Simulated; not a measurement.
A structure of zinc blende ZnS, (110) cell, strained to AlAs (held in plane at the lattice of AlAs) off equilibrium:

```xyz
4
Lattice="4.0512 0.0000 0.0000 0.0000 5.7272 0.0000 0.0000 0.0000 3.7147" Properties=species:S:1:pos:R:3 pbc="T T T"
Zn     0.0000     0.0000     0.0000
S      2.0256     1.4318     0.0000
Zn     2.0256     2.8636     1.8573
S      0.0000     4.2954     1.8573
```

The numbers are results of PBE (plane waves to 420 eV, PAW), not measurements. No spin–orbit coupling. Its k-point mesh 8×6×8, Fermi–Dirac width 0.01 eV.

Question: What forces act on the atoms (eV/Å, in the order given), and what is the pressure?

Answer: 
```json
[
 {"atom": "Zn1", "Fx": "0.000", "Fy": "0.259", "Fz": "0.000"},
 {"atom": "S2", "Fx": "0.000", "Fy": "-0.259", "Fz": "0.000"},
 {"atom": "Zn3", "Fx": "0.000", "Fy": "0.259", "Fz": "0.000"},
 {"atom": "S4", "Fx": "0.000", "Fy": "-0.259", "Fz": "0.000"}
]
```

Pressure: -3.47 GPa.
